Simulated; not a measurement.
A structure of PbO2 (rutile start, 48-atom cell) (held in this type by symmetry, stable or not) off equilibrium:

```yaml
crystal:
  lattice:
    - [10.16000, 0.00000, 0.00000]
    - [0.00000, 10.16000, 0.00000]
    - [0.00000, 0.00000, 6.90000]
  atoms:
    - { symbol: Pb, position: [0.00000, 0.00000, 0.00000] }
    - { symbol: Pb, position: [0.00000, 0.00000, 0.50000] }
    - { symbol: Pb, position: [0.00000, 0.50000, 0.00000] }
    - { symbol: Pb, position: [0.00000, 0.50000, 0.50000] }
    - { symbol: Pb, position: [0.50000, 0.00000, 0.00000] }
    - { symbol: Pb, position: [0.50000, 0.00000, 0.50000] }
    - { symbol: Pb, position: [0.50000, 0.50000, 0.00000] }
    - { symbol: Pb, position: [0.50000, 0.50000, 0.50000] }
    - { symbol: Pb, position: [0.25000, 0.25000, 0.25000] }
    - { symbol: Pb, position: [0.25000, 0.25000, 0.75000] }
    - { symbol: Pb, position: [0.25000, 0.75000, 0.25000] }
    - { symbol: Pb, position: [0.25000, 0.75000, 0.75000] }
    - { symbol: Pb, position: [0.75000, 0.25000, 0.25000] }
    - { symbol: Pb, position: [0.75000, 0.25000, 0.75000] }
    - { symbol: Pb, position: [0.75000, 0.75000, 0.25000] }
    - { symbol: Pb, position: [0.75000, 0.75000, 0.75000] }
    - { symbol: O, position: [0.15250, 0.15250, 0.00000] }
    - { symbol: O, position: [0.15250, 0.15250, 0.50000] }
    - { symbol: O, position: [0.15250, 0.65250, 0.00000] }
    - { symbol: O, position: [0.15250, 0.65250, 0.50000] }
    - { symbol: O, position: [0.65250, 0.15250, 0.00000] }
    - { symbol: O, position: [0.65250, 0.15250, 0.50000] }
    - { symbol: O, position: [0.65250, 0.65250, 0.00000] }
    - { symbol: O, position: [0.65250, 0.65250, 0.50000] }
    - { symbol: O, position: [0.09750, 0.40250, 0.25000] }
    - { symbol: O, position: [0.09750, 0.40250, 0.75000] }
    - { symbol: O, position: [0.09750, 0.90250, 0.25000] }
    - { symbol: O, position: [0.09750, 0.90250, 0.75000] }
    - { symbol: O, position: [0.59750, 0.40250, 0.25000] }
    - { symbol: O, position: [0.59750, 0.40250, 0.75000] }
    - { symbol: O, position: [0.59750, 0.90250, 0.25000] }
    - { symbol: O, position: [0.59750, 0.90250, 0.75000] }
    - { symbol: O, position: [0.40250, 0.09750, 0.25000] }
    - { symbol: O, position: [0.40250, 0.09750, 0.75000] }
    - { symbol: O, position: [0.40250, 0.59750, 0.25000] }
    - { symbol: O, position: [0.40250, 0.59750, 0.75000] }
    - { symbol: O, position: [0.90250, 0.09750, 0.25000] }
    - { symbol: O, position: [0.90250, 0.09750, 0.75000] }
    - { symbol: O, position: [0.90250, 0.59750, 0.25000] }
    - { symbol: O, position: [0.90250, 0.59750, 0.75000] }
    - { symbol: O, position: [0.34750, 0.34750, 0.00000] }
    - { symbol: O, position: [0.34750, 0.34750, 0.50000] }
    - { symbol: O, position: [0.34750, 0.84750, 0.00000] }
    - { symbol: O, position: [0.34750, 0.84750, 0.50000] }
    - { symbol: O, position: [0.84750, 0.34750, 0.00000] }
    - { symbol: O, position: [0.84750, 0.34750, 0.50000] }
    - { symbol: O, position: [0.84750, 0.84750, 0.00000] }
    - { symbol: O, position: [0.84750, 0.84750, 0.50000] }
```

All values below come from PBE (plane waves to 420 eV, PAW). Spin–orbit coupling is left out. Its k-point mesh 3×3×4, Fermi–Dirac width 0.01 eV.

What forces act on the atoms (eV/Å, in the order given), and what is the pressure?


```
atom      Fx      Fy     Fz
----  ------  ------  -----
Pb1    0.000   0.000  0.000
Pb2    0.000   0.000  0.000
Pb3    0.000   0.000  0.000
Pb4    0.000   0.000  0.000
Pb5    0.000   0.000  0.000
Pb6    0.000   0.000  0.000
Pb7    0.000   0.000  0.000
Pb8    0.000   0.000  0.000
Pb9    0.000   0.000  0.000
Pb10   0.000   0.000  0.000
Pb11   0.000   0.000  0.000
Pb12   0.000   0.000  0.000
Pb13   0.000   0.000  0.000
Pb14   0.000   0.000  0.000
Pb15   0.000   0.000  0.000
Pb16   0.000   0.000  0.000
O17    0.201   0.201  0.000
O18    0.201   0.201  0.000
O19    0.201   0.201  0.000
O20    0.201   0.201  0.000
O21    0.201   0.201  0.000
O22    0.201   0.201  0.000
O23    0.201   0.201  0.000
O24    0.201   0.201  0.000
O25   -0.201   0.201  0.000
O26   -0.201   0.201  0.000
O27   -0.201   0.201  0.000
O28   -0.201   0.201  0.000
O29   -0.201   0.201  0.000
O30   -0.201   0.201  0.000
O31   -0.201   0.201  0.000
O32   -0.201   0.201  0.000
O33    0.201  -0.201  0.000
O34    0.201  -0.201  0.000
O35    0.201  -0.201  0.000
O36    0.201  -0.201  0.000
O37    0.201  -0.201  0.000
O38    0.201  -0.201  0.000
O39    0.201  -0.201  0.000
O40    0.201  -0.201  0.000
O41   -0.201  -0.201  0.000
O42   -0.201  -0.201  0.000
O43   -0.201  -0.201  0.000
O44   -0.201  -0.201  0.000
O45   -0.201  -0.201  0.000
O46   -0.201  -0.201  0.000
O47   -0.201  -0.201  0.000
O48   -0.201  -0.201  0.000
```

Pressure: -0.58 GPa.
